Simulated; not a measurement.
Worked example: self-consistent single point of a (100) slab of AgI (cut from a parent of space group no. 216; 4 atoms in the cell)

Level of theory: revPBE, default PAW files made with PBE (plane waves).

The input file:

Input:
```yaml
# AgI
crystal:
  lattice:
    - [4.641583, 0.000000, 0.000000]
    - [-4.641583, 4.641583, 0.000000]
    - [0.000000, 0.000000, 14.923200]
  atoms:
    - { symbol: Ag, position: [-0.009551, -0.001934, 0.661529] }
    - { symbol: Ag, position: [0.015278, 0.516185, 0.443523] }
    - { symbol: I, position: [0.466978, 0.473097, 0.335566] }
    - { symbol: I, position: [0.527295, 0.012652, 0.559383] }
basis:
  ecutwfc: 420.0
kpoints:
  mp_grid: { grid: [7, 5, 1] }
hamiltonian:
  xc: revpbe
  pseudopotentials: { kind: paw }
efield:
  axis: 3
  dipole_correction: true
scf:
  occupations: { method: cold, width: 0.1 }
output:
  forces: true
  eigenvalues: true
```

The program printed (abridged):

```
WARN dft: RAYON_NUM_THREADS=1 ignored (pool sized by the plan → 1); use --threads N
Pseudopotentials: kind: paw
Pseudopotential: Ag, paw, valence charge 19
Pseudopotential: I, paw, valence charge 17
Crystal: 4 atoms, lattice volume = 321.510 Å³
Basis set: ecut = 420 eV, 6289 PW (Γ), exchange–correlation on 64×90×200 points (8 copies of the dense FFT grid, shifted against one another)
Bands: 44, of which v1, the nominal top of the filled ones, is band 36 counted from 1 (35 counted from 0)
Symmetry: 1 space group operations
Space group: P1 (ITA 1), of the structure as read, at distance tolerance 6.9e-5 Å
k-points: 18 of 35 (time reversal used)
PAW frozen core: Ag, regenerated for the run's functional, and the local potential with it
PAW frozen core: I, regenerated for the run's functional, and the local potential with it
Initial density: superposition of atomic densities (neutral atoms: chi_scale 0, normalization atom), corrected by the library's trained network
Initial wavefunctions: pseudopotential atomic-orbital guess
Eigensolver: davidson
Functional: x = revpbe(κ = 1.245, μ = 0.2195149727645171), c = pbe(β = 0.06672455060314922)
SCF iter   1: F=—  HF=-30231.399399 eV  |F-HF|=—  |Δ(HF+E_count)|=         —  Δρ=2.35e-3  dr2=4.97e-2  ethr=1.77e-3  p=0.416 e·Å  D=2.34e-1 V/Å  ΔV_dip=-3.49 eV  dr2_dipole=1.10e-3  V_vac-E_F(+/−)=2.68/6.18 eV  ⟨swp⟩=10.8  Hψ=3946  notcnv=0  defer=12
all-band conjugate gradients solve this SCF's bands
efield: sawtooth ramp at fractional position 0.9485 (placed from the atoms, in the widest stretch of the axis that holds none …
preconditioner: auto → Resta (q_TF=auto, 2.126 Å⁻¹)
SCF iter   2: F=—  HF=-30231.382868 eV  |F-HF|=—  |Δ(HF+E_count)|=   9.45e-3  S|Δr|=   3.23e-1  Δρ=1.08e-3  dr2=6.91e-3  ethr=6.90e-5  p=0.429 e·Å  D=2.42e-1 V/Å  ΔV_dip=-3.61 eV  dr2_dipole=8.01e-4  V_vac-E_F(+/−)=2.61/6.22 eV  ⟨swp⟩=2.0  Hψ=1339  [...]
   [... lines left out ...]
SCF iter  13: F=—  HF=-30231.391186 eV  |F-HF|=—  |Δ(HF+E_count)|=   9.79e-6  S|Δr|=   9.93e-9  Δρ=9.04e-6  dr2=2.98e-7  ethr=1.45e-9  p=0.424 e·Å  D=2.39e-1 V/Å  ΔV_dip=-3.56 eV  dr2_dipole=5.57e-11  V_vac-E_F(+/−)=2.62/6.19 eV  ⟨swp⟩=2.2  Hψ=1284  [...]
SCF iter  14: F=-30231.391185 eV  HF=-30231.391185 eV  |F-HF|=2.01e-7  |Δ(HF+E_count)|=   5.53e-7  S|Δr|=   4.03e-9  Δρ=2.36e-6  dr2=1.90e-8  ethr=1.39e-10  p=0.424 e·Å  D=2.39e-1 V/Å  ΔV_dip=-3.56 eV  dr2_dipole=6.13e-10  V_vac-E_F(+/−)=2.62/6.19 [...]
WARN: efield: at this solve's end the planar-averaged density reaches 9.41e-5 e/Å³ inside the ramp window [0.8815, 0.1156] (bound 1e-5 e/Å³) …
SCF 1 converged in 14 iterations: F = -30231.391185 eV  dr2 = 1.90e-8
SCF converged after 14 iterations
Stability not checked (fill_not_monotonic)
Free energy (F): -30231.391185 eV
F+E_penalty+E_count: -30231.391185 eV  (lagrangian_ev)
Harris-Foulkes:  -30231.391185 eV  (|F-HF|=2.01e-7)
Internal energy: -30231.391185 eV  (E = F + TS)
E sigma→0 (E₀):  -30231.391185 eV
Fermi energy:    0.628796 eV
Smearing:        width narrowed from 0.1000 eV (input, at which the Fermi level jumped to and fro) to 0.0305 eV after iteration 8
Step filling:    the computed levels leave a gap of 0.2412 eV = 7.9 smearing widths
Dipole field:    D = 0.238890 V/Å  (p = 0.424453 e·Å, saw-weighted, corrected)
Work function:   Φ+ = withheld (plateau slope 1.4e-2 eV/Å)   Φ− = 6.1881 eV
Levels:          The Fermi level and band energies are counted from a zero that moves with the ramp; work functions are not
Vacuum region:   at the solve's end the planar-averaged density reaches 9.41e-5 e/Å³ inside the ramp window [0.8815, 0.1156] (bound 1e-5 e/Å³)
--- Per-component energies (eV) ---
  E_band       = -2040.052138
  E_kinetic    = 1431.543006
  E_local      = -29013.361526  (includes V_loc(G=0)·N_el)
  E_nonlocal   = -19.697075
  E_hartree    = 13972.319996
  E_xc         = -622.372590
  E_vxc        = -720.363645  (∫ρ·V_xc dr)
  E_paw        = -17465.124428  (= ΣΔE_a)
  E_vpaw       = -1661.797571  (= ΣTr[D̂ρ^β])
  E_aug_tail   = 0.000595  (compensation charges beyond the density's cutoff)
  E_efield     = 0.050699  (sawtooth field / dipole correction)
  E_vefield    = -1.020511  (∫n·V_field dr)
  E_ewald      = 1485.496560
  E_core_change = -0.246422  (= ΣΔE_core)
  E_smearing   = 0.000000  (= −TS)
  E_closure    = 0.000000  (closes the sum)
   [... lines left out ...]
--- Forces (eV/Å), atoms counted from 1 ---
  atom   1  Ag     0.40926195    -0.00010469    -0.35506802
  atom   2  Ag    -0.08532044    -0.02371441    -0.76489634
  atom   3  I      0.10839493     0.05277602     0.42903401
  atom   4  I     -0.43233652    -0.02895659     0.69051987
  max |Σ_I F_I| component: 4.10e-4 eV/Å
--- Band table (eV; the first three rows and the last of 18) ---
  k-point 0: bands = ["-91.5889", "-90.1182", "-55.1377", "-55.0969", "-55.0962", "-53.6659", "-53.6298", "-53.5968", "-45.6611", "-45.6583", "-45.6035", "-45.5834", "-45.5720", "-43.1602", "-43.1597", "-43.0706", "-43.0453", "-43.0242", "-13.2638", [...]
  k-point 1: bands = ["-91.5889", "-90.1182", "-55.1377", "-55.0969", "-55.0962", "-53.6659", "-53.6298", "-53.5968", "-45.6611", "-45.6583", "-45.6035", "-45.5835", "-45.5719", "-43.1602", "-43.1597", "-43.0706", "-43.0453", "-43.0242", "-13.2360", [...]
  k-point 2: bands = ["-91.5889", "-90.1182", "-55.1377", "-55.0969", "-55.0962", "-53.6659", "-53.6298", "-53.5968", "-45.6611", "-45.6583", "-45.6035", "-45.5835", "-45.5719", "-43.1602", "-43.1597", "-43.0706", "-43.0453", "-43.0241", "-13.1900", [...]
  k-point 17: bands = ["-91.5889", "-90.1182", "-55.1377", "-55.0969", "-55.0962", "-53.6659", "-53.6298", "-53.5969", "-45.6614", "-45.6582", "-45.6035", "-45.5835", "-45.5718", "-43.1602", "-43.1597", "-43.0706", "-43.0453", "-43.0241", [...]
```

The run converged in 14 iterations.

The starting cell comes from a database of computed structures (which also holds hypothetical and non-ambient phases and stackings), without a prior relaxation at this level. The slab is cut from that crystal, and its faces are unrelaxed. Its atoms were displaced at random. Spin-orbit coupling is off. Spin polarisation is off, though cut faces can carry moments; a gap of a slab can lie between surface states.
